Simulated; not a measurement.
## Quick settings and what they miss: GaN (P6_3mc, 8 atoms in the cell)

Self-consistent single point.

```xyz
8
Lattice="3.1398 0.0000 0.0000 -1.5699 2.7191 0.0000 0.0000 0.0000 10.2788" Properties=species:S:1:pos:R:3 pbc="T T T"
Ga     0.0000     0.0000     0.0000
Ga     0.0000     0.0000     5.1394
Ga     1.5699     0.9064     7.7109
Ga     0.0000     1.8127     2.5715
N      0.0000     0.0000     8.3480
N      0.0000     0.0000     3.2086
N      1.5699     0.9064     5.7899
N      0.0000     1.8127     0.6505
```

Method of the run: PBE, harder PAW files (source: dft) (plane waves).

Base settings: basis.ecutwfc = 1020 eV; kpoints.mp_grid.grid = 8 8 3; hamiltonian.xc = pbe; hamiltonian.pseudopotentials = {kind: paw, source: dft}; scf.occupations.method = fermi_dirac; scf.occupations.width = 0.1 eV.

Tight run (finer mesh or higher cutoff; not a proven limit): basis.ecutwfc: 1020 eV → 1430 eV; kpoints.mp_grid.grid: 8 8 3 → 11 11 5; scf.convergence.dr2_threshold: default (1e-07 eV) → 1e-09 eV. It gave gap on the k-point mesh 2.08 eV; pressure 13.85 GPa; largest force (vector length) 0.193 eV/Å.

Quick runs, as changes from the base:
- A: the base itself
- B: basis.ecutwfc: 1020 eV → 715 eV; kpoints.mp_grid.grid: 8 8 3 → 8 8 8
- C: kpoints.mp_grid.grid: 8 8 3 → 4 4 4; scf.occupations.method: fermi_dirac → cold; scf.occupations.width: 0.1 eV → 0.272 eV
- D: basis.ecutwfc: 1020 eV → 510 eV; kpoints.mp_grid.grid: 8 8 3 → 4 4 4
- E: basis.ecutwfc: 1020 eV → 610 eV; kpoints.mp_grid.grid: 8 8 3 → 1 1 1; hamiltonian.xc: pbe → lda [LDA (PW92)]

Energies are extrapolated to zero smearing width, which holds to low order in the width alone.

Dashes: time of C, D, E, under 30 s; energy of E, another energy zero; gap of E, left out as unsure on this mesh or at this smearing.

Gaps are read on each run's own mesh, which may miss the band edges.

† marks runs with another functional, U, potentials or spin treatment: their distance from the tight run is not a convergence error alone.

The count of work is k-points × plane waves × bands × iterations; it is no time. Core times come from one kind of shared machine and are given to one figure; runs under 30 s give none.

Pressures in the table are the program's without its Pulay estimate, at a fixed set of plane waves; the tight run's value above holds the estimate.

The starting cell was generated: these elements placed on a structure prototype, without a prior relaxation; it need not be a known phase or ordering of this composition. Its lattice was rescaled by a random factor within 2.5 % of one. In the base run, with a pressure of about 14 GPa the cell is away from its equilibrium volume at this level.

| run | energy less tight (meV/atom) | pressure less tight (GPa) | largest miss in a force vector (eV/Å) | gap on the mesh less tight (eV) | count of work / tight | core time / tight (rough) |
|---|---|---|---|---|---|---|
| A | 0.3 | -0.01 | 0.000 | 0.000 | 0.19 | 0.2 |
| B | 158.0 | -23.31 | 0.001 | 0.002 | 0.28 | 0.2 |
| C | 15.8 | 0.01 | 0.003 | -0.011 | 0.11 | – |
| D | 8387.4 | -770.33 | 0.015 | -0.088 | 0.040 | – |
| E† | – | -117.12 | 1.740 | – | 0.0049 | – |

Among the runs at the tight run's level, the energy misses run from 0.3 to 8387.4 meV/atom.

Left out of this page: 1 run of the series unsound by tests on forces, stress, charge or solver warnings; 1 run of the series with a known weakness of the program.

Keys are those of the program.
